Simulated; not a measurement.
## Input and output of a self-consistent single point for NaTlO (P6_3mc, 6 atoms in the cell) (unnamed code)

Method: PBEsol, PAW files made with PBE (plane waves; the unnamed code).

This input was run:

Unnamed-code input:
```yaml
# NaTlO
crystal:
  lattice:
    - [3.484390, 0.000000, 0.000000]
    - [-1.742195, 3.017570, 0.000000]
    - [0.000000, 0.000000, 11.394590]
  atoms:
    - { symbol: Na, position: [0.666667, 0.333333, 0.893890] }
    - { symbol: Na, position: [0.333333, 0.666667, 0.393890] }
    - { symbol: Tl, position: [0.333333, 0.666667, 0.115720] }
    - { symbol: Tl, position: [0.666667, 0.333333, 0.615720] }
    - { symbol: O, position: [0.000000, 0.000000, 0.990400] }
    - { symbol: O, position: [0.000000, 0.000000, 0.490400] }
kpoints:
  mp_grid:
    grid: [7, 7, 2]
hamiltonian:
  xc: pbesol
  pseudopotentials:
    paw: { folder: ./paw }
    kind: paw
scf:
  occupations:
    method: fixed
output:
  forces: true
  eigenvalues: true
  stress: true
```

Log, with long lists cut:

```
WARN the atoms were moved onto the symmetric positions of the space group found under crystal.symmetry.tolerance 1.0e-5 (fractional …
WARN basis.ecutwfc = 420 eV, the default
WARN dft: RAYON_NUM_THREADS=1 ignored (pool sized by the plan → 1); use --threads N
Pseudopotentials: kind: paw
Pseudopotential: Na, paw, valence charge 9
Pseudopotential: Tl, paw, valence charge 13
Pseudopotential: O, paw, valence charge 6
Crystal: 6 atoms, lattice volume = 119.807 Å³
Basis set: ecut = 420 eV, 2325 PW (Γ), exchange–correlation on 48×48×160 points (8 copies of the dense FFT grid, shifted against one another)
Bands: 34, of which v1, the nominal top of the filled ones, is band 28 counted from 1 (27 counted from 0)
Symmetry: 12 space group operations
Space group: P63mc (ITA 186), of the structure as read, at distance tolerance 4.9e-5 Å
k-points: 16 of 98
PAW frozen core: Na, regenerated for the run's functional, and the local potential with it
PAW frozen core: Tl, regenerated for the run's functional, and the local potential with it
PAW frozen core: O, regenerated for the run's functional, and the local potential with it
Initial density: superposition of atomic densities (chi_scale 0.1, normalization cell, long waves kept (reshape's long-wave potential 0.24 eV rms))
Initial wavefunctions: pseudopotential atomic-orbital guess
Eigensolver: davidson
Functional: x = pbesol(κ = 0.804, μ = 0.12345679012345678), c = pbesol(β = 0.046)
SCF iter   1: F=—  HF=-26672.066678 eV  |F-HF|=—  |Δ(HF+E_count)|=         —  Δρ=1.07e-1  dr2=1.51e1  ethr=3.10e-3  ⟨swp⟩=4.6  Hψ=2104  notcnv=0  defer=61
all-band conjugate gradients solve this SCF's bands
preconditioner: auto → Resta (q_TF=auto, 2.403 Å⁻¹)
SCF iter   2: F=—  HF=-26670.251755 eV  |F-HF|=—  |Δ(HF+E_count)|=    1.81e0  Δρ=6.65e-2  dr2=5.16e0  ethr=3.10e-3  ⟨swp⟩=3.6  Hψ=1268  notcnv=0  defer=63
SCF iter   3: F=—  HF=-26669.362529 eV  |F-HF|=—  |Δ(HF+E_count)|=   8.89e-1  Δρ=1.54e-2  dr2=3.53e-1  ethr=3.10e-3  ⟨swp⟩=2.0  Hψ=1040  notcnv=0  defer=48
SCF iter   4: F=—  HF=-26669.327859 eV  |F-HF|=—  |Δ(HF+E_count)|=   3.47e-2  Δρ=4.62e-3  dr2=3.01e-2  ethr=6.31e-4  ⟨swp⟩=2.3  Hψ=1031  notcnv=0  defer=64
SCF iter   5: F=—  HF=-26669.331452 eV  |F-HF|=—  |Δ(HF+E_count)|=   3.59e-3  Δρ=1.43e-3  dr2=3.65e-3  ethr=5.37e-5  ⟨swp⟩=2.0  Hψ=663  notcnv=0  defer=64
SCF iter   6: F=—  HF=-26669.333104 eV  |F-HF|=—  |Δ(HF+E_count)|=   1.65e-3  Δρ=3.43e-4  dr2=2.83e-4  ethr=6.52e-6  ⟨swp⟩=2.0  Hψ=684  notcnv=0  defer=64
SCF iter   7: F=—  HF=-26669.333281 eV  |F-HF|=—  |Δ(HF+E_count)|=   1.77e-4  Δρ=1.46e-4  dr2=2.93e-5  ethr=5.05e-7  ⟨swp⟩=2.0  Hψ=962  notcnv=0  defer=64
SCF iter   8: F=—  HF=-26669.333360 eV  |F-HF|=—  |Δ(HF+E_count)|=   7.91e-5  Δρ=3.92e-5  dr2=2.56e-6  ethr=5.23e-8  ⟨swp⟩=2.0  Hψ=980  notcnv=0  defer=30
SCF iter   9: F=-26669.333361 eV  HF=-26669.333361 eV  |F-HF|=1.04e-8  |Δ(HF+E_count)|=   9.27e-7  Δρ=9.06e-6  dr2=9.34e-8  ethr=1.79e-10  ⟨swp⟩=9.5  Hψ=3180  notcnv=0
SCF 1 converged in 9 iterations: F = -26669.333361 eV  dr2 = 9.34e-8
SCF converged after 9 iterations
Free energy (F): -26669.333361 eV
Harris-Foulkes:  -26669.333361 eV  (|F-HF|=1.04e-8)
Internal energy: -26669.333361 eV  (E = F + TS)
E sigma→0 (E₀):  -26669.333361 eV
Fermi energy:    5.518425 eV
--- Per-component energies (eV) ---
  E_band       = -445.916122
  E_kinetic    = 1095.370207
  E_local      = -5737.968411  (includes V_loc(G=0)·N_el)
  E_nonlocal   = 1298.010342
  E_hartree    = 2092.078594
  E_xc         = -583.680413
  E_vxc        = -523.312028  (∫ρ·V_xc dr)
  E_paw        = -20956.089035  (= ΣΔE_a)
  E_vpaw       = -762.180219  (= ΣTr[D̂ρ^β])
  E_aug_tail   = 0.001508  (compensation charges beyond the density's cutoff)
  E_ewald      = -3877.312780
  E_core_change = 0.256629  (= ΣΔE_core)
  E_smearing   = -0.000000  (= −TS)
  E_closure    = -0.000000  (closes the sum)
  Σ components = -26669.333361   (vs F -26669.333361, Δ=0.00e0)
--- Forces (eV/Å), atoms counted from 1 ---
  atom   1  Na     0.00000000    -0.00000000    -0.00465628
  atom   2  Na     0.00000000     0.00000000    -0.00465628
  atom   3  Tl     0.00000000    -0.00000000    -0.09225499
  atom   4  Tl     0.00000000     0.00000000    -0.09225499
  atom   5  O     -0.00000000     0.00000000     0.09695228
  atom   6  O     -0.00000000    -0.00000000     0.09695228
  max |Σ_I F_I| component: 8.20e-5 eV/Å
--- Stress (GPa, compression-positive) ---
       -0.532395      -0.000000       0.000000
       -0.000000      -0.532395       0.000000
        0.000000       0.000000      -0.174918
  P = ⅓ Tr σ = -0.4132 GPa (-4.132 kbar)
  The stress holds the Pulay correction. Without it, at fixed plane waves, as pw.x and ABINIT print it: P = -0.5416 GPa
--- Band table (eV; the first three rows and the last of 16) ---
  k-point 0: bands = ["-44.4193", "-44.4193", "-16.5723", "-16.5704", "-16.4762", "-16.4762", "-16.4762", "-16.4762", "-10.5104", "-10.5019", "-4.4650", "-4.4563", "-4.3564", "-4.3564", "-4.3561", "-4.3561", "-4.0715", "-4.0715", "-4.0711", [...]
  k-point 1: bands = ["-44.4193", "-44.4193", "-16.5714", "-16.5714", "-16.4762", "-16.4762", "-16.4762", "-16.4762", "-10.5062", "-10.5062", "-4.4607", "-4.4607", "-4.3562", "-4.3562", "-4.3562", "-4.3562", "-4.0713", "-4.0713", "-4.0713", [...]
  k-point 2: bands = ["-44.4185", "-44.4185", "-16.5686", "-16.5669", "-16.4924", "-16.4924", "-16.4793", "-16.4792", "-10.4575", "-10.4507", "-4.4238", "-4.4175", "-4.3403", "-4.3358", "-4.2756", "-4.2754", "-4.0972", "-4.0953", "-4.0865", [...]
  k-point 15: bands = ["-44.4150", "-44.4150", "-16.5560", "-16.5560", "-16.5402", "-16.5402", "-16.5156", "-16.5156", "-10.2147", "-10.2147", "-4.3201", "-4.3201", "-4.2422", "-4.2422", "-4.1615", "-4.1615", "-4.0811", "-4.0811", "-3.9007", [...]
```

The run converged in 9 iterations.

The starting cell comes from a database of computed structures (which also holds hypothetical and non-ambient phases and stackings), without a prior relaxation at this level. Spin-orbit coupling is off. The unnamed code's pressure includes its estimate of the finite-basis (Pulay) stress. The band gap on this 7×7×2 mesh is not converged: another mesh or the band path of this cell gives a smaller one.
